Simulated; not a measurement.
A bare W wire along [111], 37 atoms a period, stretched and compressed along its axis from its relaxed period of 2.707 Å, atoms relaxed at each length.

Computed with PBE (plane waves to 420 eV, PAW). Mesh 1×1×22. No spin polarisation, so a magnetic state wasn't tested. It repeats along c; a and b span vacuum. An idealised model, cut from the bulk lattice. It keeps the symmetry and period of its start, so it need not be a minimum against all distortions. Values not marked SOC lack spin–orbit coupling. Buckling under compression is shut out by symmetry and the short period. Energies are free energies at a Fermi–Dirac width of 0.05 eV, from the unstrained cell.

```
strain (%)  energy (meV a period)  axial force (nN)
----------  ---------------------  ----------------
-3.0                         +761            -31.72
-1.5                         +180            -14.58
0.0                             0             -0.01
+1.5                         +157            +12.03
+3.0                         +593            +22.06
+6.0                        +2104            +36.40
```

The slope of the force at zero strain is 890 nN.
